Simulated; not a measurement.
## PtSe2: response to strain

Base system: PtSe₂ in the CdI2 type structure (space group P-3m1, No. 164; layered; relaxed with 0.1 eV smearing).

Space group P-3m1 (No. 164); a = b = 3.739 Å, c = 4.635 Å, α = β = 90.00°, γ = 120.00°

```csv
atom,site,symmetry,x,y,z
Pt,1a,-3m.,0.0000,0.0000,0.0000
Se,2d,3m.,0.3333,0.6667,0.2720
```

Strains are applied to the cell and any free atomic positions relax.

Method: PBEsol-D3(BJ) (PAW, no spin-orbit coupling).

Candidates:
(a) isotropic strain +2.50 %
(b) isotropic strain +3.00 %
(c) isotropic strain −1.50 %
(d) isotropic strain −1.00 %

Notes on the quantities. energy relative to the base: free energy F.

Question: Order them by energy relative to the base, highest first.

Answer: (b) isotropic strain +3.00 % (+42 meV/atom), (a) isotropic strain +2.50 % (+30 meV/atom), (c) isotropic strain −1.50 % (+13 meV/atom), (d) isotropic strain −1.00 % (+5.5 meV/atom)

Stability against distortions was not tested. All final runs are without spin polarisation.
